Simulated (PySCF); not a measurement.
PySCF 2.14.0, MP2 (frozen core)/cc-pvdz: C[Si](O)(O)c1ccc([SiH3])cc1, 23 atoms. The geometry is a generated start, not checked to be a minimum at this level.

```yaml
task: mp2
basis: cc-pvdz
two_electron_scheme: exact four-centre integrals
frozen_core: true
mf.init_guess: minao (default)
mf.DIIS: CDIIS (default)
mf.diis_space: 8 (default)
mf.conv_tol: 1e-09 (default)
basis functions (reference run): 222
```

On 4 threads, 1 BLAS thread. Build: conda-forge: OpenMP (GNU), OpenBLAS with its own threads, libcint, Libxc. One run each, on a shared machine, so no times are given.

Values of mol.max_memory tried: 8000 MB, 4000 MB, 2000 MB, 1000 MB, 500 MB, 300 MB, 200 MB.

Which of these memory settings still run, and by which path?

It runs down to 200 MB, the lowest tried, with the same result. At 8000 MB: SCF integrals in memory, transformation in memory. From 2000 MB down: direct SCF, transformation through a file.

| mol.max_memory | path | peak memory |
|---|---|---|
| 8000 MB | SCF integrals in memory, transformation in memory | 3.6 GiB |
| 4000 MB | SCF integrals in memory, transformation in memory | 3.6 GiB |
| 2000 MB | direct SCF, transformation through a file | 1.7 GiB |
| 1000 MB | direct SCF, transformation through a file | 1.7 GiB |
| 500 MB | direct SCF, transformation through a file | 1.7 GiB |
| 300 MB | direct SCF, transformation through a file | 1.7 GiB |
| 200 MB | direct SCF, transformation through a file | 1.7 GiB |

Peak memory is the kernel's count for the largest process, libraries included and scratch files not. The peak passes the setting at 1000 MB, 500 MB, 300 MB, 200 MB: it is no hard cap. MP2's transformation through a file may take 2000 MB even at lower settings.
